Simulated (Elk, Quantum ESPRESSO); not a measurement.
## CsHoO2 (P6_3/mmc, 8 atoms in the cell) computed with different codes at matched settings

Self-consistent single point.

```xyz
8
Lattice="3.5262 0.0000 0.0000 -1.7631 3.0538 0.0000 0.0000 0.0000 13.7136" Properties=species:S:1:pos:R:3 pbc="T T T"
Cs     0.0000     2.0359    10.2852
Cs     1.7631     1.0179     3.4284
Ho     0.0000     0.0000     0.0000
Ho     0.0000     0.0000     6.8568
O      0.0000     2.0359     5.7361
O      1.7631     1.0179     7.9775
O      1.7631     1.0179    12.5930
O      0.0000     2.0359     1.1207
```
Moments meant for the start (each program seeds them in its own way; μB, in the order of the atoms Cs Cs Ho Ho O O O O): 0.0 0.0 4.0 4.0 0.0 0.0 0.0 0.0.

All programs got the same cell, k-point mesh and kind of occupations, and the same starting moments (in Elk's words: spinpol = true; swidth = 0.000367493 Ha); potentials, basis and cutoffs are each program's usual ones.

```
code                                                                                 model  size of the net moment (μB/atom)    cutoff
----------------  ------------------------------------------------------------------------  --------------------------------  --------
Elk               PBEsol, all-electron FP-LAPW, Elk's shipped species files, LAPW+lo basis                              1.00  rgkmax 8
Quantum ESPRESSO                      PBEsol, SSSP 1.1.2 efficiency (PBE) pseudopotentials                              1.00     55 Ry
```

The spread over the programs that give each value: size of the net moment within 0.00 μB/atom.

The starting cell comes from a database of computed structures (which also holds hypothetical and non-ambient phases and stackings), without a prior relaxation at this level. Its lattice was rescaled by a random factor within 2.5 % of one. On Elk's run: Spin-orbit coupling is off. The magnetic order is the one reached from the typed start; others were not searched systematically. With U or open f shells several self-consistent states can exist. The f electrons are in the valence without U or exact exchange, which can misplace them near the Fermi level. Spin-orbit terms, which matter for f shells, are left out. Values depend on the basis (sphere radii, cutoffs, local orbitals), which need not be converged. Without a gap this mesh is coarse (it stands for a supercell whose shortest vector is 14 Å).

Question: Does the equal net moment show that both programs reached the same electronic state, and what cannot be compared?

Answer: No. On this mesh Quantum ESPRESSO's run has a gap of 0.46 eV, while Elk's has states at the Fermi level, so the same net moment can go with different electronic structures. The zero of total energies and Fermi levels follows the potentials and each program's conventions, so they are not compared here. Elk treats all electrons, but the usual bases taken here (sphere radii, linearisation, local orbitals, empty states) were not tested for convergence, so the values are no reference for the others. Site moments depend on each program's spheres or projections; the total moment of the cell does not.

Left out of this page: unnamed code (with a known weakness of the program); FLEUR (stopped by limits of time or memory).
